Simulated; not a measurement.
A calculation on ZnS (P6₃mc, No. 186, 12 atoms in the cell; start COD 9013162; 6H stacking polytype) returned lattice constant a 3.799 Å, lattice parameter c 18.649 Å, cohesive energy 3.21 eV/atom.

**Question.** Which level of theory produced these numbers?
A. PBE
B. LDA
C. HSE06
D. PBE-D3(BJ)

**Answer.** D, PBE-D3(BJ)

The others give: HSE06 3.835 Å, 18.803 Å, 2.98 eV/atom; PBE 3.848 Å, 18.876 Å, 2.90 eV/atom; LDA 3.742 Å, 18.374 Å, 3.72 eV/atom.

Unless a cell is named, each level is at its own relaxed cell (HSE06 19.96, LDA 18.57, PBE 20.17, PBE-D3(BJ) 19.42 Å³/atom).

Caveats: the relaxation could not lower the start's symmetry, so the cell can be a saddle point above a distorted one (HSE06, PBE, LDA, PBE-D3(BJ)). The program's density-functional and Hartree–Fock values are scalar-relativistic unless marked +SOC, with PAW data made under PBE.
